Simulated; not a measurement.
**How far PBE and PBEsol part for Ag, biaxial strain +1.25 %, plane normal [001], relaxed out of plane**

Consider Ag in the fcc (Cu type) structure (space group Fm-3m, No. 225; a = 4.148 Å; relaxed with 0.1 eV smearing). Axes: x, y, z lie along the cube axes.

(Cell as relaxed with PBE.)

Levels (PAW): PBE (420 eV, scalar-relativistic without spin-orbit coupling); PBEsol (420 eV, no spin-orbit coupling).

Each level relaxes its own structure.

```
base                      PBE    PBEsol
-------------------  --------  --------
volume per atom      17.85 Å³  16.65 Å³
lattice parameter a   4.148 Å   4.054 Å
band gap                 zero      zero
```

One thing is altered: tensile biaxial strain of 1.25 % in the plane normal to [001], as in epitaxy on a mismatched substrate; the out-of-plane cell vector and the atoms relax.

```json
[
 {"quantity": "mean in-plane stress (compression positive)", "PBE": "-0.8 GPa", "PBEsol": "[?]"},
 {"quantity": "ratio −ε⊥/ε∥", "PBE": "1.49", "PBEsol": "[?]"}
]
```

Q: What does PBEsol give?

A: 
- mean in-plane stress (compression positive), PBEsol: -1.0 GPa
- ratio −ε⊥/ε∥, PBEsol: 1.48

PBE's in-plane stress lies 0.2 GPa above PBEsol's. Neither level is exact; PBEsol is the comparison here, not a measurement.

Whether these cells are dynamically stable was not tested.
